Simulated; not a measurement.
Start of a relaxation of MoS2 on WS2 (WS2 trigonal-prismatic (1H); MoS2 trigonal-prismatic (1H); with S of the lower layer towards S of the upper; layers strained to one cell):

```
CELL_PARAMETERS angstrom
      3.15936     0.00000     0.00000
     -1.57968     2.73608     0.00000
      0.00000     0.00000    27.36000
ATOMIC_POSITIONS crystal
  S  0.66667 0.33333 0.32895
  W  0.33333 0.66667 0.38633
  S  0.66667 0.33333 0.44371
  S  0.00000 0.00000 0.55702
  Mo 0.66667 0.33333 0.61404
  S  0.00000 0.00000 0.67105
```

Level of theory: PBE (plane waves to 420 eV, PAW). No spin–orbit coupling; the runs are not spin-polarised. Its k-point mesh 12×12×1, Fermi–Dirac width 0.01 eV. A dipole correction is on.

Without a dispersion term the force test is met over a range of spacings. Held fixed: the whole cell; free forces relaxed under 0.012 eV/Å.

What does it relax into, and how much energy is released?

The energy falls by 0.047 eV, and the end has space group P3m1, which the start had and the run cannot lower; the largest move of an atom within the cell is 0.652 Å (S6).

```
CELL_PARAMETERS angstrom
      3.15936     0.00000     0.00000
     -1.57968     2.73608     0.00000
      0.00000     0.00000    27.36000
ATOMIC_POSITIONS crystal
  S  0.66667 0.33333 0.30511
  W  0.33333 0.66667 0.36290
  S  0.66667 0.33333 0.42070
  S  0.00000 0.00000 0.58003
  Mo 0.66667 0.33333 0.63746
  S  0.00000 0.00000 0.69489
```
